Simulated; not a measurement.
Worked example: self-consistent single point of NaBr (Fm-3m, 2 atoms in the cell).

Level of theory: HSE06, PAW files (plane waves).

```xyz
2
Lattice="0.0000 2.9174 2.9174 2.9174 0.0000 2.9174 2.9174 2.9174 0.0000" Properties=species:S:1:pos:R:3 pbc="T T T"
Na     0.0000     0.0000     0.0000
Br     2.9174     2.9174     2.9174
```

Reference input (self-consistent single point, DFT, HSE06, plane waves, PAW files made with PBE): basis.ecutwfc = 420 eV; kpoints.mp_grid.grid = 7 7 7; hamiltonian.xc = hse06; hamiltonian.pseudopotentials = {kind: paw} (the program's default PAW files); scf.occupations.method = fixed. This run's input differs from it in these lines:

```diff
@@ -21,2 +21,4 @@
     method: fixed
+  mixing:
+    preconditioner: ldos
 output:
```

Output, abridged:

```
Error: inconsistent input (scf.mixing.preconditioner, scf.occupations.method): ldos needs the smeared local DOS at the Fermi level to build its model. With no smearing kernel (method: fixed, a smearing width below the step floor, tetrahedron integration, or explicit occupations) the LDOS field is never tabulated. Use a smearing scheme with a finite width, or preconditioner: auto
```

The program stopped before any SCF iteration. 

The starting cell comes from a database of computed structures (which also holds hypothetical and non-ambient phases and stackings), without a prior relaxation at this level. Its lattice was rescaled by a random factor within 2.5 % of one.

Keys are those of the program.
